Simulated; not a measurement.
# PtSe2: transverse stress against strain

PtSe2 (1T layered, P-3m1, 18.701 Å³/atom at rest, c along z) under a strain ε along c (axis z), the other axes held. PBEsol-D3(BJ) in a plane-wave DFT program (PAW, default set), 420 eV, 18×18×13 Γ-centred mesh, Fermi-Dirac smearing 0.10 eV; ions are relaxed within the symmetry of each cell. At rest this level gives c = 4.635 Å, well short of the measured value: it binds the layers too tightly, and the stresses and C13 below belong to that compact cell. Stress is positive for a compressed cell.

Here s stands for strain and y for stress xx.

| strain (%) | stress xx (GPa) |
|---|---|
| -3.00 | ? |
| -1.50 | 0.95 |
| -1.00 | 0.61 |
| -0.50 | 0.30 |
| 0.00 | 0.00 |
| 0.50 | -0.28 |
| 1.00 | -0.55 |
| 1.50 | -0.81 |

**Question.** Fit y against s with a straight line, and predict the withheld value at s = -3.00.

**Answer.** Means: s 0, y 0.031. About the means, the sum of products is -4.0900 and the sum of squares of s is 7.0000; the slope is their ratio. Least squares gives y = 0.031 - 0.5843·s. Residuals (row less fit): 0.043, -0.005, -0.023, -0.031, -0.019, 0.003, 0.035; standard error 0.031 (degrees of freedom: 5). The slope gives the elastic constant C13 = 58 ± 1.2 GPa. At the withheld row, y = 0.031 - 0.5843 × (-3.0) = 1.784 GPa. The calculation gives 2.04 GPa, 0.256 GPa above the prediction (9.0 % of the range of y in the table). The row lies outside the fitted rows, so this is an extrapolation. From the scatter of the fitted rows alone, a prediction at this place has a standard error of 0.049 GPa, so the miss is 5.2 times that.

One order more, fitted to all 13 runs of the series, follows each within 0.01, so the miss is the next term of a smooth law. This level leaves no gap over 0.05 eV at strain -3.00, -1.50, -1.00, -0.50, 0.00, 0.50, 1.00, 1.50, where the mesh may be coarse. Rows are the converged runs of the series near zero and its far end; series whose fitted rows scatter by over a few per cent of the range, as at a crossing or softening among them, aren't shown in this form. Most that stay on the fit to the last digits aren't either.
